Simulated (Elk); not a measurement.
```yaml
crystal:
  lattice:
    - [-1.50743, 1.50743, 1.50743]
    - [1.50743, -1.50743, 1.50743]
    - [1.50743, 1.50743, -1.50743]
  atoms:
    - { symbol: V, position: [0.00000, 0.00000, 0.00000] }
```

Level of theory: Elk with PBE, all-electron FP-LAPW, Elk's shipped species files, APW+lo basis with extra local orbitals.

The set-up and first iterations of an Elk log for V (Im-3m, 1 atom in the cell):

```
│ Elk code version 10.2.4 │

All units are atomic (Hartree, Bohr, etc.)

│ Ground-state run starting from atomic densities │

Lattice vectors :
  -2.848620403       2.848620403       2.848620403
   2.848620403      -2.848620403       2.848620403
   2.848620403       2.848620403      -2.848620403

Unit cell volume      :    92.46209580
Brillouin zone volume :    2.682723242

Muffin-tin inner radius fraction :   0.1000000000E-01

Nuclei treated as point charges

Species :    1 (V)
 parameters loaded from : V.in
 name : vanadium
 nuclear charge    :   -23.00000000
 electronic charge :    23.00000000
 atomic mass :    92860.67375
 muffin-tin radius :    2.328000000
 number of radial points in muffin-tin :    497
 atomic positions (lattice), magnetic fields (Cartesian) :
   1 :   0.00000000  0.00000000  0.00000000    0.00000000  0.00000000  0.00000000

Total number of atoms per unit cell :    1

Spin treatment :
 spin-unpolarised

   [... lines left out ...]
Maximum |G+k| for APW functions       :    3.436426117
Maximum (1/2)|G+k|²                   :    5.904512228
Maximum |G| for potential and density :    16.00000000
 potential will be trimmed for |G| > 2 gkmax
Constant for pseudocharge density :    9
Radial integration step length :    4

G-vector grid sizes :     27    27    27
Number of G-vectors :     6459

Maximum angular momentum used for
 APW functions                      :    8
 outer part of muffin-tin           :    6
 inner part of muffin-tin           :    3

Total nuclear charge    :   -23.00000000
Total core charge       :    10.00000000
Total valence charge    :    13.00000000
Total excess charge     :    0.000000000
Total electronic charge :    23.00000000

Effective Wigner radius, rₛ :   0.9863909885

Number of empty states         :    4
Total number of valence states :   11
Total number of core states    :   10

Conduction state local-orbitals added automatically
Total number of local-orbitals :   78

Exchange-correlation functional :     20     0     0
 Perdew-Burke-Ernzerhof, Phys. Rev. Lett. 77, 3865 (1996)
 gradient requirement :    1
 generalised gradient approximation (GGA)

Smearing type :    3
 Fermi-Dirac
Smearing width :   0.3674930000E-02
Effective electronic temperature (K) :    1160.451112

Mixing type :    3
 Broyden mixing, J. Phys. A: Math. Gen. 17, L317 (1984)

Kohn-Sham potential initialised from atomic data
│ Self-consistent loop started │
│ Loop number : 1 │
 total energy                :     -947.651204539
│ Loop number : 2 │
 total energy                :     -947.742087831
RMS change in Kohn-Sham potential (target) :   0.2670506541     (  0.3700000000E-15)
Absolute change in total energy (target)   :   0.9088329159E-01 (  0.3700000000E-13)
│ Loop number : 3 │
 total energy                :     -947.793949415
RMS change in Kohn-Sham potential (target) :   0.2607525184     (  0.3700000000E-15)
Absolute change in total energy (target)   :   0.7458240696E-01 (  0.3700000000E-13)
│ Loop number : 4 │
 total energy                :     -948.515719282
RMS change in Kohn-Sham potential (target) :   0.1462670790     (  0.3700000000E-15)
Absolute change in total energy (target)   :   0.7404154690     (  0.3700000000E-13)
│ Loop number : 5 │
 total energy                :     -949.093709836
RMS change in Kohn-Sham potential (target) :   0.5452563990E-01 (  0.3700000000E-15)
Absolute change in total energy (target)   :   0.7630944212     (  0.3700000000E-13)
│ Loop number : 6 │
 total energy                :     -949.272591801
RMS change in Kohn-Sham potential (target) :   0.1670964892E-01 (  0.3700000000E-15)
Absolute change in total energy (target)   :   0.3696555704     (  0.3700000000E-13)
│ Loop number : 7 │
 total energy                :     -949.369504056
RMS change in Kohn-Sham potential (target) :   0.1171409592E-02 (  0.3700000000E-15)
   [... lines left out ...]
```

Problem. Will this run converge, and how will it end?

Solution. The run ended unconverged after 100 iterations. The energy target of 3.7e-14 Ha is finer than double precision can resolve in a total energy of this size, so it can't be met reliably. The total energy itself had settled at -949.37324695 Ha. The band gaps that the log estimates are only spacings between levels on the k-mesh: V is a metal. The log goes on:

```
 total energy                :     -949.373246953
RMS change in Kohn-Sham potential (target) :   0.1092783588E-08 (  0.3700000000E-15)
   [... lines left out ...]
RMS change in Kohn-Sham potential (target) :   0.1008014679E-08 (  0.3700000000E-15)
Absolute change in total energy (target)   :   0.1028865881E-09 (  0.3700000000E-13)
│ Loop number : 98 │
 total energy                :     -949.373246950
RMS change in Kohn-Sham potential (target) :   0.9636019545E-09 (  0.3700000000E-15)
Absolute change in total energy (target)   :   0.2798969945E-09 (  0.3700000000E-13)
│ Loop number : 99 │
 total energy                :     -949.373246948
RMS change in Kohn-Sham potential (target) :   0.9524505018E-09 (  0.3700000000E-15)
Absolute change in total energy (target)   :   0.1397438609E-08 (  0.3700000000E-13)
│ Loop number : 100 │
Reached self-consistent loops maximum

Energies :
 Fermi                       :     0.353720083350
 total energy                :     -949.373246951

Density of states at Fermi energy :    52.77788216
 (states/Hartree/unit cell)

Estimated indirect band gap :   0.1048200434E-02
 from k-point      6 to k-point     19
Estimated direct band gap   :   0.1174742977E-01
 at k-point      3

Charges :
 core                        :    10.00000000
 valence                     :    13.00000000
 interstitial                :    1.466084253
 muffin-tins (core leakage)
  species :    1 (V)
   atom    1                 :    21.53391575     (  0.1956426132E-09)
 total in muffin-tins        :    21.53391575
 total calculated charge     :    23.00392764
 total charge                :    23.00000000
 error                       :   0.3927635490E-02

│ Self-consistent loop stopped │
```

The starting cell has typed, rounded lattice constants, without a prior relaxation at this level. Its lattice was rescaled by up to half a per cent. Values depend on the basis (sphere radii, cutoffs, local orbitals), which need not be converged.

The run was DFT, PBE, all-electron FP-LAPW, Elk's shipped species files, APW+lo basis with extra local orbitals. Main settings of its input:

- xctype: 20
- rgkmax: 8
- swidth: 0.00367493 Ha
- ngridk: 9 9 9
- gmaxvr: 16 1/bohr
- nxlo: 2
- lorbcnd: true
- rmtscf: 0.97
- lmaxi: 3
- epspot: 3.7e-16 Ha
- epsengy: 3.7e-14 Ha
- maxscl: 100
